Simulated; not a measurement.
Cell and atoms of amorphous silicon oxide (Si24O47):

```xyz
71
Lattice="10.1183 0.0524 -0.0553 0.0524 10.1378 0.0412 -0.0553 0.0412 9.9466" Properties=species:S:1:pos:R:3 pbc="T T T"
Si     8.4062     7.4472     4.0556
Si     1.4458     9.8699     3.0045
Si     5.9901     2.4025     6.9653
Si     7.2999     9.9514     7.4920
Si     5.1716     7.8717     7.6455
Si     2.5439     4.6920     3.8814
Si     3.0535     6.9331     5.5267
Si     5.9179     5.2212     8.1626
Si     0.9767     0.7130     5.8165
Si     9.2754     8.1059     9.0421
Si     8.5823     0.1398     4.6766
Si     4.9735     8.1170     0.7873
Si     0.8587     0.1837     8.8092
Si     7.4253     6.2396     0.7518
Si     9.8719     4.8461     4.7778
Si     0.6405     6.1455     7.2238
Si     3.0250     3.2648     1.4703
Si     0.1436     1.8958     1.2660
Si     6.2523     1.8576     3.8114
Si     2.5902     7.3689     2.7113
Si     4.2425     0.7146     1.8602
Si     2.9272     1.8679     7.7217
Si     2.8616     4.7076     8.8719
Si     8.0718     3.7846     2.5986
O      9.6098     7.1843     7.7457
O      7.0910     1.4192     7.6738
O      1.4661     2.8237     1.3986
O      1.6567     9.9779     4.6286
O      8.1287     9.2237     8.6874
O      5.1196     9.7213     1.0671
O      2.4518     0.6289     8.7173
O      6.3318     7.3435     1.2535
O      4.0627     2.0925     0.9843
O      8.6991     3.9305     4.1113
O      8.9649     2.8690     1.5720
O      8.7470     7.0714     0.2502
O      6.6914     5.2806     9.5949
O      9.6723     6.3742     4.2164
O      3.9547     7.6563     6.6286
O      2.0918     5.8363     2.8056
O      2.1637     1.7322     6.2728
O      3.3962     5.3553     5.1266
O      7.5132     0.8412     3.7028
O      4.5253     1.9654     7.5299
O      1.2958     8.3254     2.4993
O      3.2718     7.7674     4.1493
O      1.1497     4.0558     4.4052
O      3.4024     3.6028     3.0362
O      6.2495     6.6483     7.4191
O      4.2866     5.1380     8.2258
O      6.5972     3.1216     2.8328
O      6.4216     3.9229     7.3444
O      9.6843     1.2841     5.1096
O      0.2060     0.6735     2.3565
O      2.7612     0.2151     2.2312
O      1.6415     5.7012     8.4453
O      4.6244     7.8635     9.1697
O      9.2266     8.9246     4.0079
O      1.5329     6.9551     6.1171
O      4.9697     1.0507     3.2658
O      5.8064     9.3263     7.3818
O      2.3841     3.2464     8.3655
O      7.9629     9.6585     6.0565
O      5.9918     2.2913     5.3494
O      3.6924     7.5154     1.5532
O      9.9561     4.9637     6.4218
O      0.5258     8.8721     9.5266
O      7.9020     5.2763     1.9669
O      0.5107    10.1503     7.2617
O      3.1852     4.5828     0.5280
O      0.0440     1.3230     9.6825
```

Calculation: PBE, scalar-relativistic without spin-orbit coupling (plane waves to 420 eV, PAW). The usual formal charges leave 2 electrons over, so the level spacing at the Fermi energy parts defect or band states and needn't be the band gap.

A CHGNet melt-quench gave the starting glass, which DFT then relaxed. O atoms were pushed apart under 1.9 Å during the dynamics, to hinder bonds among them. The hot cell started wider than the set density and was brought back towards it in steps. It is the lowest in DFT energy of 8 quenches. It is a model cell: composition and starting density were chosen by hand, and all elements were melted together. No dispersion term was used. A short ab initio anneal came between quench and relaxation. Its density started from a set value of 2.32 and ended at 2.32 g/cm³. The quench (nominally 590 K/ps over its main leg) was far faster than any real one, so the model tends to hold more defects than a real film. Values belong to this one cell and scatter from quench to quench. The volume was held where the preparation left it and the shape relaxed, at a PBE pressure of 1.9 GPa. Stress components on the final sampling reach 2.2 GPa. Cycles of charging lowered its energy after that relaxation.

Cut-offs for bonds: Si-Si 2.60 Å, Si-O 1.88 Å, O-O 1.58 Å. Two cations that share two anions don't count as bonded, nor two that share one unless they lie closer than Si-Si 2.38 Å.

Task: Give the coordination numbers, mean bond lengths and angles.

Result: 
Mean coordination of Si by anions: 3.92 (1 with 2, 23 with 4)
Mean coordination of O: 2.00 (47 with 2)
Mean Si-O bond: 1.632 Å (spread 0.015 Å, 94 counted)
Bond angle at Si: mean 109.4°, spread 4.0°
Bond angle at O: mean 137.4°, spread 13.7°

Task: Which atoms depart from the most common coordination of their element?

Result: Si1 has 2 (O38 1.67 Å, O58 1.69 Å).

Task: List the pairs of like atoms that count as bonded by the rules above.

Result: There are none by these rules.
